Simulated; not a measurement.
Start from HfO2 in the fluorite structure (space group Fm-3m, No. 225).

```
HfO2
1.0
    0.00000     2.54878     2.54878
    2.54878     0.00000     2.54878
    2.54878     2.54878     0.00000
Hf O
1 2
Direct
  0.00000   0.00000   0.00000
  0.25000   0.25000   0.25000
  0.75000   0.75000   0.75000
```

Cartesian axes are those of the cell as printed.

Computed with an electronic-structure code, PBE, PAW, cutoff 420 eV, without spin-orbit coupling.

Strains are applied to the cell and any free atomic positions relax; under biaxial strain the out-of-plane vector relaxes too.

One change was made to it. Results:

```tsv
quantity	base	after
electron mass	1.2 mₑ along k, 0.74 mₑ across (at X)	1.2 mₑ along k, 0.74 mₑ across (at X)
volume per atom	11.04 Å³	10.86 Å³
pressure (mean of the normal stresses, compression positive)	0.00 GPa	4.20 GPa
band gap	3.75 eV	3.73 eV
```

**Question.** What was done to the base?
A) biaxial strain −1.00 %, plane normal [001], relaxed out of plane
B) biaxial strain −3.00 %, plane normal [001], relaxed out of plane
C) biaxial strain −2.50 %, plane normal [001], relaxed out of plane

**Answer.** A, biaxial strain −1.00 %, plane normal [001], relaxed out of plane. For comparison, the band gap in the other runs: biaxial strain −3.00 %, plane normal [001], relaxed out of plane gives 3.45 eV; biaxial strain −2.50 %, plane normal [001], relaxed out of plane gives 3.54 eV.

Spin-orbit coupling, missing from the scalar runs, can matter with Hf. Masses are band curvatures over ±0.01 Å⁻¹ around the edge. Along k means along the line from Γ to the band edge. Stability against distortions was not tested. This is not the structure that HfO2 has at room temperature and ambient pressure.
